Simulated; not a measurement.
Take ZnSnO3 (space group R3c, No. 161) as the base.

```xyz
10
Lattice="2.6709 1.5421 4.7365 -2.6709 1.5421 4.7365 0.0000 -3.0841 4.7365" Properties=species:S:1:pos:R:3 pbc="T T T"
Zn     0.0000     0.0000     4.1740
Zn     0.0000     0.0000    11.2786
Sn     0.0000     0.0000     0.1733
Sn     0.0000     0.0000     7.2780
O      1.6205     0.0516     5.8938
O     -0.8550     1.3776     5.8938
O     -0.7656    -1.4292     5.8938
O      0.7656     1.6549     8.2620
O     -1.8160    -0.1645     8.2620
O      1.0504    -1.4904     8.2620
```

Cartesian axes are those of the cell as printed.

Method: plane-wave PAW DFT at the PBE level (unnamed code 420 eV), no SOC.

One thing is altered: the cell is compressed by 2.87 % along y with no lateral relaxation, atoms relaxed at fixed cell.

Task: Predict the stress tensor and what it implies for the stiffness.

Result: Stress of the strained cell less that of the base (GPa, compression positive):
```
   4.11    0.00    0.00
   0.00    8.87   -0.05
   0.00   -0.05    3.42
```

Then −Δσ_ii/ε with ε = -0.0287 gives secant stiffness values (nonlinear terms included at this strain): C22 ≈ 309 GPa, C12 ≈ 143 GPa and C23 ≈ 119 GPa.

As a check, the harmonic strain energy −½ V₀ Δσ:ε is 9.3 meV/atom; the computed energy rise is 9.1 meV/atom.

Whether these cells are dynamically stable was not tested.
